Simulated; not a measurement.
CdS: element substitutions

Start from CdS in the wurtzite structure (space group P6_3mc, No. 186; a = 4.164 Å, c = 6.766 Å).

Each row replaces one element on all its sites; cell and atoms are relaxed.

Computed with plane-wave PAW DFT at the r2SCAN level (unnamed code 500 eV), scalar-relativistic without spin-orbit coupling.

| change | shortest interatomic distance | space group | density |
|---|---|---|---|
| base | 2.544 Å | P6_3mc (No. 186) | 4.72 g/cm³ |
| S → Pd | 2.648 Å | P6_3/mmc (No. 194) | 7.51 g/cm³ |
| S → P | [?] | P6_3mc (No. 186) | 4.90 g/cm³ |
| Cd → Cu | 2.232 Å | P6_3mc (No. 186) | 4.61 g/cm³ |
| S → Si | [?] | P6_3/mmc (No. 194) | [?] |

Task: Complete the table.

Result: 
- S → P, shortest interatomic distance: 2.497 Å
- S → Si, shortest interatomic distance: 2.635 Å
- S → Si, density: 4.68 g/cm³

Whether these cells are dynamically stable was not tested. As relaxed here, CdPd, CdP, CuS and CdSi are hypothetical phases, not in the database extracts checked. All final runs are without spin polarisation. CdPd and CdSi left the wurtzite type on relaxing: their layers became flat, which raises the symmetry to P6_3/mmc. CdP kept the space group of wurtzite, but its cell became markedly longer along c and narrower in the plane.
